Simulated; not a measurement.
A periodic model of molten hafnia (Hf20O40): The frame is taken from the liquid, at a set temperature of 3300 K (mean kinetic temperature of the stretch 3146 K), run with the CHGNet potential and a short-range wall. O atoms were pushed apart under 1.9 Å during the dynamics, to hinder bonds among them. The volume is set by the preparation, not predicted. It is a model cell: composition and starting density were chosen by hand, and all elements were melted together. The stretch lasted under a few ps.

```
CELL_PARAMETERS angstrom
      9.46046     0.00000     0.00000
      0.00000     9.46046     0.00000
      0.00000     0.00000     9.46046
ATOMIC_POSITIONS crystal
  Hf 0.55846 0.12496 0.10102
  Hf 0.35342 0.55759 0.19207
  Hf 0.26639 0.22696 0.90736
  Hf 0.38418 0.87884 0.00059
  Hf 0.23076 0.24887 0.24097
  Hf 0.06630 0.94077 0.76409
  Hf 0.81098 0.11961 0.42860
  Hf 0.40429 0.02596 0.47883
  Hf 0.76188 0.73242 0.95622
  Hf 0.17753 0.68546 0.48603
  Hf 0.13374 0.59843 0.95004
  Hf 0.57475 0.26624 0.69841
  Hf 0.92521 0.33365 0.91569
  Hf 0.14809 0.36825 0.55838
  Hf 0.69266 0.86612 0.67274
  Hf 0.44418 0.63865 0.69462
  Hf 0.82423 0.73275 0.38025
  Hf 0.80727 0.47097 0.57607
  Hf 0.68862 0.45283 0.17091
  Hf 0.07595 0.89323 0.21784
  O  0.66619 0.95414 0.41010
  O  0.74606 0.22013 0.84510
  O  0.56408 0.82029 0.81754
  O  0.73818 0.11024 0.65956
  O  0.12486 0.74244 0.69492
  O  0.80197 0.52070 0.35021
  O  0.94673 0.26961 0.51839
  O  0.05869 0.69779 0.34402
  O  0.46705 0.82967 0.59355
  O  0.23597 0.89602 0.41705
  O  0.70532 0.28835 0.50365
  O  0.02853 0.51262 0.58870
  O  0.87004 0.87010 0.81135
  O  0.11122 0.09499 0.15200
  O  0.59363 0.57730 0.00839
  O  0.76387 0.67712 0.58365
  O  0.94115 0.94830 0.32699
  O  0.01877 0.75881 0.06993
  O  0.58671 0.89496 0.05394
  O  0.45314 0.13289 0.30156
  O  0.21087 0.46327 0.34942
  O  0.52430 0.50753 0.31497
  O  0.20434 0.95743 0.91405
  O  0.42067 0.12115 0.66147
  O  0.31512 0.75952 0.18978
  O  0.19261 0.48482 0.09488
  O  0.77273 0.68123 0.18099
  O  0.93058 0.01083 0.59459
  O  0.34254 0.06441 0.04414
  O  0.09262 0.20179 0.78244
  O  0.73642 0.20345 0.17497
  O  0.33196 0.69062 0.89078
  O  0.43596 0.32296 0.83879
  O  0.61653 0.52173 0.68053
  O  0.25292 0.18782 0.45103
  O  0.38766 0.34264 0.09981
  O  0.89400 0.59880 0.87461
  O  0.12770 0.40216 0.85021
  O  0.92432 0.39272 0.09348
  O  0.30984 0.51973 0.58827
```

These are PBE, scalar-relativistic without spin-orbit coupling (plane waves to 420 eV, PAW) values and carry that method's errors. Sampling: the zone centre alone; Fermi-Dirac width 0.1 eV; no spin polarisation.

### Question
What static pressure (without the ions' kinetic part) does the frame have on this sampling and cutoff?

### Answer
-1.20 GPa

### Question
Give the forces on the atoms.

### Answer

| atom | Fx | Fy | Fz |
|---|---|---|---|
| Hf1 | 0.56 | -0.53 | 2.51 |
| Hf2 | 3.91 | -1.02 | 2.04 |
| Hf3 | -0.17 | -0.17 | -1.06 |
| Hf4 | 0.72 | -6.97 | -0.62 |
| Hf5 | 1.83 | -0.46 | 1.82 |
| Hf6 | -3.45 | 0.24 | -3.52 |
| Hf7 | 1.14 | -1.36 | 3.76 |
| Hf8 | -0.41 | -2.13 | -1.30 |
| Hf9 | -0.73 | -0.74 | 3.57 |
| Hf10 | 3.68 | 1.18 | 5.39 |
| Hf11 | -2.57 | 3.60 | -3.10 |
| Hf12 | 3.87 | -1.75 | -0.92 |
| Hf13 | -0.75 | -1.31 | -4.56 |
| Hf14 | 1.33 | -5.64 | -0.25 |
| Hf15 | 2.38 | 5.34 | -3.48 |
| Hf16 | 0.16 | 1.35 | 2.08 |
| Hf17 | 0.17 | 1.34 | -2.95 |
| Hf18 | 0.71 | -2.83 | -3.12 |
| Hf19 | -0.10 | 2.94 | 1.62 |
| Hf20 | 7.64 | -1.80 | -3.08 |
| O21 | 0.09 | -1.40 | 1.11 |
| O22 | -0.59 | 3.72 | 2.97 |
| O23 | 0.88 | -1.55 | 1.90 |
| O24 | -3.89 | -3.74 | -1.86 |
| O25 | 0.53 | 1.45 | -0.87 |
| O26 | 0.71 | -0.79 | 3.47 |
| O27 | 2.51 | 1.95 | -0.58 |
| O28 | -6.14 | 0.54 | -3.14 |
| O29 | -0.46 | -1.42 | -1.22 |
| O30 | 0.09 | -0.56 | 0.58 |
| O31 | -3.42 | 3.12 | 0.40 |
| O32 | -3.23 | 4.25 | -0.14 |
| O33 | -1.84 | -0.65 | 1.84 |
| O34 | 0.34 | 2.45 | 0.70 |
| O35 | 1.42 | -0.99 | 0.89 |
| O36 | 1.21 | 3.44 | -1.63 |
| O37 | -6.80 | 1.30 | 3.34 |
| O38 | 0.07 | -0.30 | -1.81 |
| O39 | 0.69 | 3.81 | 1.46 |
| O40 | 0.53 | 0.09 | -2.71 |
| O41 | 0.28 | -1.17 | 0.53 |
| O42 | 0.29 | -0.49 | -2.33 |
| O43 | -1.38 | -0.79 | -2.18 |
| O44 | 0.35 | 0.25 | 0.49 |
| O45 | 0.02 | 1.57 | -1.81 |
| O46 | -1.63 | -1.32 | 0.47 |
| O47 | -0.36 | 1.14 | -1.49 |
| O48 | 1.96 | -2.09 | -1.00 |
| O49 | 3.55 | 5.96 | 2.05 |
| O50 | -0.08 | -4.61 | -0.52 |
| O51 | -1.73 | 0.71 | 0.75 |
| O52 | -0.95 | -1.69 | -0.23 |
| O53 | -1.36 | 0.20 | 0.81 |
| O54 | -1.11 | -2.94 | 0.61 |
| O55 | -1.49 | 1.22 | -1.01 |
| O56 | 0.24 | -2.56 | 0.96 |
| O57 | 0.64 | -3.10 | -0.23 |
| O58 | 0.74 | 4.06 | 1.30 |
| O59 | -1.04 | 0.84 | 2.76 |
| O60 | 0.42 | 0.77 | 0.57 |
(forces in eV/Å)
